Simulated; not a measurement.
What tensor shear ε_xy = +1.43 % does to PbSe

Start from PbSe in the rock salt structure (space group Fm-3m, No. 225; a = 6.2178 Å). Axes: x, y, z lie along the cube axes.

Now apply this change: tensor shear ε_xy = +1.43 % (engineering shear γ = 0.0286); the atoms relax in the strained cell.

Computed with PBE (PAW; 420 eV plane waves; no spin-orbit coupling). Settings: 9×9×9 k-points, 0.05 eV Fermi–Dirac smearing.

The volume per atom hardly moves (30.05 Å³ against 30.04 Å³) and the shortest interatomic distance remains 3.109 Å. The energy grows by 1.3 meV/atom and the pressure (mean of the normal stresses, compression positive) stays -0.01 GPa. The band gap shrinks by 0.125 eV to 0.31 eV and the gap character amounts to indirect, S → R. The smallest direct gap shrinks by 0.01 eV to 0.42 eV and the hole mass goes from 0.18 mₑ along k, 0.11 mₑ across (at L) to 0.17 mₑ along k, 0.12 mₑ across (at L). The valley order (the lowest conduction-band minima on the path, energy above the VBM, named in the base's zone) changes from L along ⟨111⟩ 0.43 eV; a point along ⟨110⟩, about 0.6 Å⁻¹ from Γ 1.22 eV to L along [1-11] 0.31 eV; L along [111] 0.43 eV; a point along [1-10], about 0.6 Å⁻¹ from Γ 1.05 eV; a point along [110], about 0.6 Å⁻¹ from Γ 1.28 eV and the stress (xx, yy, zz, yz, xz, xy; compression positive) is (0.00, 0.00, -0.02, 0.00, 0.00, -0.49) GPa.

Final structure:

```xyz
2
Lattice="0.0445 3.1089 3.1089 3.1089 0.0445 3.1089 3.1533 3.1533 0.0000" Properties=species:S:1:pos:R:3 pbc="T T T"
Pb     0.0000     0.0000     0.0000
Se     3.1533     3.1533     3.1089
```

Spin-orbit coupling, missing from the scalar runs, can matter with Pb. Effective masses come from finite differences of ±0.01 Å⁻¹. Along k means along the line from Γ to the band edge. Whether these cells are dynamically stable was not tested. k-point labels follow each cell's own Brillouin zone.
